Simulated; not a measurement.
The reference is GaN in the zinc blende structure (space group F-43m, No. 216; a = 4.549 Å). Axes: x, y, z lie along the cube axes.

All numbers come from PBE, without spin-orbit coupling.

Strains are applied to the cell and any free atomic positions relax; under biaxial strain the out-of-plane vector relaxes too.

One change was made to it. Results:

The valence-band top at Γ (three highest levels, from the VBM) changes from 0.00, 0.00, 0.00 eV to 0.00, -0.18, -0.18 eV; the energy rises by 18 meV/atom; the band gap falls by 0.40 eV to 1.14 eV; the volume per atom grows by 0.474 Å³ to 12.24 Å³.

What was done to the base?
A) biaxial strain +1.25 %, plane normal [111], relaxed out of plane
B) biaxial strain +2.08 %, plane normal [111], relaxed out of plane
C) biaxial strain +1.67 %, plane normal [111], relaxed out of plane
D) biaxial strain +2.50 %, plane normal [111], relaxed out of plane

D, biaxial strain +2.50 %, plane normal [111], relaxed out of plane. For comparison, the band gap in the other runs: biaxial strain +2.08 %, plane normal [111], relaxed out of plane gives 1.21 eV; biaxial strain +1.67 %, plane normal [111], relaxed out of plane gives 1.27 eV; biaxial strain +1.25 %, plane normal [111], relaxed out of plane gives 1.34 eV.

No phonon test of stability was made. This is not the structure that GaN has at room temperature and ambient pressure.
